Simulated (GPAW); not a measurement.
**Short convergence ladders for a (001) slab of ZrS (cut from a parent of space group no. 129; 4 atoms in the cell)**

```
ZrS
1.0
    3.59850     0.00000     0.00000
    0.00000     3.59850     0.00000
    0.00000     0.00000    17.55890
Zr S
2 2
Direct
  0.00000   0.50000   0.60134
  0.50000   0.00000   0.39866
  0.00000   0.50000   0.43665
  0.50000   0.00000   0.56335
```

Base method: PBEsol, GPAW PAW datasets PBEsol (made by gpaw-setup) (plane waves; GPAW).

Base settings: mode = pw; ecut = 550 eV; xc = PBEsol; kpts = 4 4 1; mesh shift (steps) = 0 0 0; occupations.name = fermi-dirac; occupations.width = 0.1 eV; nbands = -12; convergence.forces = 0.001 eV/Å; symmetry.symmorphic = false.

The count of work is k-points × plane waves × bands × iterations; it is no time. Core times come from one kind of shared machine, to one figure; runs under 30 s give none.

**The vacuum**

The mesh stays at the base's, so the ladder's end is converged at best in this setting alone.

Only quantities that move along the ladder and can be compared are tabulated.

| vacuum between outermost atoms (Å) | free energy less the last step's (meV/atom) | largest difference of a force vector from the last step's (eV/Å) | count of work / last | core time / last (rough) |
|---|---|---|---|---|
| 3.0 | -687.89 | 1.701 | 0.20 | – |
| 4.0 | -416.58 | 1.350 | 0.22 | – |
| 5.0 | -201.35 | 0.711 | 0.24 | – |
| 6.0 | -86.02 | 0.317 | 0.31 | 0.6 |
| 7.0 | -33.21 | 0.126 | 0.37 | 0.6 |
| 8.0 | -11.83 | 0.043 | 0.40 | 0.8 |
| 10.0 | -1.44 | 0.006 | 0.44 | 0.6 |
| 14.0 | -0.04 | 0.001 | 0.50 | 0.6 |
| 20.0 | 0.01 | 0.001 | 0.73 | 1.0 |
| 30.0 | 0.00 | 0.000 | 1.0 | 1 |

Smallest vacuum between outermost atoms (Å) that holds the free energy within 1 meV/atom of the last step, with all finer ones: 14.0; the step before is off by 1.4 meV/atom.

Smallest vacuum between outermost atoms (Å) that holds the forces within 0.01 eV/Å of the last step, with all finer ones: 10.0, at 0.44 of the last step's count of work; the step before is off by 0.043 eV/Å.

**The k-point mesh**

Only quantities that move along the ladder and can be compared are tabulated.

| kpts | free energy less the last step's (meV/atom) | largest difference of a force vector from the last step's (eV/Å) | count of work / last | core time / last (rough) |
|---|---|---|---|---|
| 2 2 1 | -38.23 | 1.021 | 0.020 | – |
| 3 3 1 | 58.37 | 0.170 | 0.026 | – |
| 4 4 1 | 14.66 | 0.042 | 0.054 | 0.08 |
| 5 5 1 | -9.16 | 0.074 | 0.068 | 0.1 |
| 6 6 1 | -3.85 | 0.017 | 0.11 | 0.2 |
| 7 7 1 | 3.44 | 0.016 | 0.10 | 0.1 |
| 9 9 1 | -1.18 | 0.010 | 0.14 | 0.2 |
| 13 13 1 | -0.06 | 0.001 | 0.28 | 0.3 |
| 17 17 1 | 0.04 | 0.003 | 0.46 | 0.6 |
| 24 24 1 | 0.00 | 0.000 | 1.0 | 1 |

Coarsest kpts that holds the forces within 0.02 eV/Å of the last step, with all finer ones: 6 6 1, at 0.11 of the last step's count of work and about 0.2 of the last step's time; the step before is off by 0.074 eV/Å.

Coarsest kpts that holds the free energy within 2 meV/atom of the last step, with all finer ones: 9 9 1, at 0.14 of the last step's count of work and about 0.2 of the last step's time; the step before is off by 3.4 meV/atom.

**The plane-wave cutoff**

The mesh stays at the base's, so the ladder's end is converged at best in this setting alone.

Only quantities that move along the ladder and can be compared are tabulated.

| ecut | free energy less the last step's (meV/atom) | largest difference of a force vector from the last step's (eV/Å) | count of work / last | core time / last (rough) |
|---|---|---|---|---|
| 275 eV | 114.98 | 0.008 | 0.13 | – |
| 330 eV | 82.11 | 0.002 | 0.15 | – |
| 385 eV | 49.65 | 0.002 | 0.17 | – |
| 470 eV | 17.90 | 0.004 | 0.29 | 0.4 |
| 550 eV | 6.83 | 0.002 | 0.34 | 0.3 |
| 660 eV | 2.56 | 0.007 | 0.39 | 0.6 |
| 825 eV | 0.80 | 0.004 | 0.65 | 0.8 |
| 1100 eV | 0.00 | 0.000 | 1.0 | 1 |

Coarsest ecut that holds the free energy within 2 meV/atom of the last step, with all finer ones: 825 eV; the step before is off by 2.6 meV/atom.

Coarsest ecut that holds the forces within 0.005 eV/Å: not settled: the last two steps still differ by 0.004 eV/Å, over half the tolerance, so the ladder does not show it.

On the base run: the starting cell comes from a database of computed structures (which also holds hypothetical and non-ambient phases and stackings), without a prior relaxation at this level. The slab is cut from that crystal, and its faces are unrelaxed. Its lattice was rescaled by up to half a per cent. Spin polarisation is off, though cut faces can carry moments; the slab shows no gap. In the base run, forces exceed 1 eV/Å. Without a gap this mesh is coarse (it stands for a supercell whose shortest in-plane vector is 14 Å).
